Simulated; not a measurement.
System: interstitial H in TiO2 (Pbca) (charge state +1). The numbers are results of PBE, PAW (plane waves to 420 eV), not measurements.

Cell of 96 host sites held at the relaxed PBE lattice; the Γ point alone; Fermi-Dirac width 0.01 eV, spin-restricted; finite-size errors left in. Energies are static. The charge state is imposed; whether it is stable for some Fermi level was not computed. Sites that were not tried may lie lower.

Image 2 of the converged band (a direct jump of one H atom), 0.27 eV above the start, with the true forces in eV/Å:

```xyz
97
Lattice="10.340 0.000 0.000 0.000 9.258 0.000 0.000 0.000 11.008" Properties=species:S:1:pos:R:3:forces:R:3 pbc="T T T"
Ti     0.696     3.420     2.252   -0.0077    0.0009    0.0043
Ti     0.654     3.455     7.741    0.0305   -0.0220    0.0092
Ti     5.852     3.429     2.249   -0.0023   -0.0024    0.0016
Ti     5.908     3.456     7.711    0.0113    0.0146   -0.0074
Ti     4.456     5.811     3.232    0.0152    0.0276   -0.0221
Ti     4.464     5.793     8.739    0.0074    0.0111    0.0058
Ti     9.615     5.820     3.227   -0.0086    0.0088   -0.0031
Ti     9.629     5.835     8.760   -0.0016   -0.0282    0.0045
Ti     1.842     5.805     4.961   -0.0074   -0.0475   -0.0349
Ti     1.880     5.794    10.511    0.0061    0.0045    0.0093
Ti     7.043     5.839     4.985   -0.0036   -0.0007   -0.0073
Ti     7.051     5.831    10.505   -0.0046    0.0152    0.0007
Ti     3.278     3.393     0.467    0.0117    0.0069    0.0021
Ti     3.283     3.441     5.957    0.0108    0.0004    0.0064
Ti     8.417     3.437     0.487   -0.0492   -0.0109   -0.0247
Ti     8.451     3.422     5.966    0.0102    0.0083    0.0036
Ti     3.276     1.187     3.232   -0.0054    0.0008   -0.0066
Ti     3.336     1.310     8.633    0.0875   -0.0170    0.0607
Ti     8.449     1.199     3.223    0.0011   -0.0135   -0.0066
Ti     8.452     1.175     8.739   -0.0131    0.0066    0.0066
Ti     1.866     8.063     2.259    0.0054   -0.0070   -0.0133
Ti     1.925     7.954     7.635    0.0179   -0.1016   -0.1358
Ti     7.051     8.068     2.244   -0.0140   -0.0066    0.0076
Ti     7.030     8.042     7.750    0.0138    0.0004    0.0083
Ti     4.474     8.013     0.515    0.0021    0.1152   -0.0800
Ti     4.489     8.083     5.983    0.0358    0.0256    0.0027
Ti     9.647     8.047     0.488    0.0040   -0.0009   -0.0047
Ti     9.617     8.070     5.993   -0.0060   -0.0017   -0.0004
Ti     0.699     1.193     5.007    0.0049    0.0069   -0.0072
Ti     0.658     1.237    10.540   -0.0418    0.0587    0.0469
Ti     5.861     1.204     4.987    0.0113    0.0226   -0.0110
Ti     5.864     1.166    10.504   -0.0404   -0.0510    0.0305
O      2.382     2.480     2.118   -0.0036    0.0007    0.0043
O      2.372     2.491     7.601    0.0163   -0.0176    0.0330
O      7.554     2.496     2.149   -0.0051    0.0010    0.0023
O      7.574     2.492     7.653    0.0052    0.0057   -0.0046
O      2.762     6.747     3.345   -0.0009    0.0000   -0.0046
O      2.769     6.727     8.823    0.0015    0.0172    0.0008
O      7.932     6.749     3.342    0.0066   -0.0082    0.0074
O      7.939     6.743     8.844    0.0050    0.0022    0.0040
O      0.184     6.757     4.901    0.0043   -0.0004    0.0014
O      0.180     6.740    10.398    0.0028    0.0056    0.0029
O      5.355     6.748     4.896    0.0025    0.0017    0.0028
O      5.358     6.724    10.406    0.0022    0.0110    0.0002
O      4.965     2.478     0.576    0.0019    0.0088    0.0063
O      4.969     2.486     6.091    0.0057    0.0051   -0.0060
O     10.138     2.496     0.600   -0.0065    0.0092    0.0222
O     10.136     2.503     6.079    0.0103   -0.0040    0.0094
O      4.968     2.119     3.339    0.0010   -0.0023    0.0049
O      4.994     2.102     8.835    0.0181    0.0423   -0.0279
O     10.145     2.119     3.338    0.0060    0.0033    0.0066
O     10.184     2.075     8.831    0.0250   -0.0105    0.0096
O      0.175     7.124     2.142    0.0109    0.0017   -0.0012
O      0.200     7.127     7.656    0.0078   -0.0095   -0.0089
O      5.357     7.118     2.148    0.0058    0.0002    0.0070
O      5.352     7.121     7.654    0.0076    0.0027    0.0058
O      2.762     7.118     0.579    0.0059    0.0373   -0.0314
O      2.765     7.123     6.102    0.0068   -0.0128   -0.0032
O      7.947     7.121     0.581    0.0055    0.0003    0.0067
O      7.934     7.123     6.094   -0.0021    0.0009   -0.0010
O      2.385     2.128     4.879   -0.0003   -0.0010    0.0090
O      2.387     2.138    10.339    0.0054   -0.0292    0.0100
O      7.555     2.121     4.892   -0.0003    0.0020    0.0054
O      7.549     2.101    10.414    0.0332    0.0128   -0.0196
O      4.220     0.090     4.671   -0.0034   -0.0015    0.0039
O      4.177     0.043    10.205    0.2819    0.1276    0.0147
O      9.390     0.092     4.687    0.0029    0.0006    0.0004
O      9.418     0.092    10.175    0.0019    0.0087    0.0089
O      0.937     9.168     0.823    0.0029    0.0069    0.0018
O      0.929     9.177     6.356    0.0041   -0.0001    0.0115
O      6.108     9.138     0.797    0.0680    0.0053    0.0635
O      6.112     9.150     6.298   -0.0006    0.0025    0.0046
O      3.517     9.138     1.945    0.0129    0.0097   -0.0134
O      3.514     9.175     7.392   -0.0054   -0.0109    0.0260
O      8.691     9.156     1.921    0.0126    0.0002    0.0131
O      8.691     9.147     7.436    0.0049    0.0001    0.0015
O      1.625     0.085     3.575    0.0092    0.0006   -0.0047
O      1.841    -0.054     9.256   -0.0303   -0.0508    0.0527
O      6.801     0.095     3.547    0.0068   -0.0002    0.0118
O      6.799     0.082     9.059    0.0259    0.0079    0.0046
O      1.625     4.514     0.799    0.0030    0.0034    0.0019
O      1.634     4.531     6.295    0.0015   -0.0061    0.0044
O      6.799     4.518     0.797   -0.0008    0.0031   -0.0010
O      6.798     4.520     6.300    0.0081    0.0026   -0.0024
O      3.532     4.723     4.669   -0.0040   -0.0059    0.0061
O      3.525     4.713    10.183   -0.0039   -0.0018   -0.0006
O      8.697     4.724     4.679    0.0068   -0.0054    0.0042
O      8.698     4.709    10.185    0.0027    0.0105   -0.0028
O      0.941     4.721     3.554    0.0083   -0.0033    0.0087
O      0.940     4.710     9.055    0.0017   -0.0016    0.0005
O      6.110     4.716     3.551   -0.0003    0.0045    0.0022
O      6.120     4.709     9.046    0.0031    0.0134    0.0026
O      4.214     4.519     1.926   -0.0034   -0.0021   -0.0014
O      4.215     4.515     7.429    0.0017    0.0094   -0.0022
O      9.385     4.522     1.930    0.0058    0.0006    0.0049
O      9.387     4.528     7.437    0.0072   -0.0043    0.0046
H      2.607     8.930     9.865   -0.6971   -0.2238   -0.1298
```
